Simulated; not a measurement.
Structures of equal composition on the (111) surface of germanium: Ga on one of 1 atoms of the third shell, Cl on every dangling bond; Ga on one of 1 atoms under the surface, Cl on every dangling bond. The slabs share one bottom face, and each structure is named by its start. These are constructed structures in small cells; real faces may alloy, dewet or reconstruct in larger ones, and not all known structures of the face are among them. Slabs of about 15 Å with all that they carry, Fermi-Dirac smearing of 0.025 eV. Bottom of the slabs: built like the top, H on every dangling bond, free. Relaxed from the named starts with such symmetry as they have, on meshes of like density; energies extrapolated to zero smearing; no spin-orbit coupling, no U. Spin-polarised runs, if any, are marked in brackets, and their order is one that fits the cell; the others ran without spin.

These are PBE (plane waves to 420 eV, PAW) values and carry that method's errors.

Put the candidates in order of energy per 1x1 cell, lowest first, for PBE.

Ga on one of 1 atoms under the surface, Cl on every dangling bond (0.000 eV [spin start, no net moment], no gap over 0.04 eV on the mesh), Ga on one of 1 atoms of the third shell, Cl on every dangling bond (0.033 eV [spin start, no net moment], no gap over 0.04 eV on the mesh)
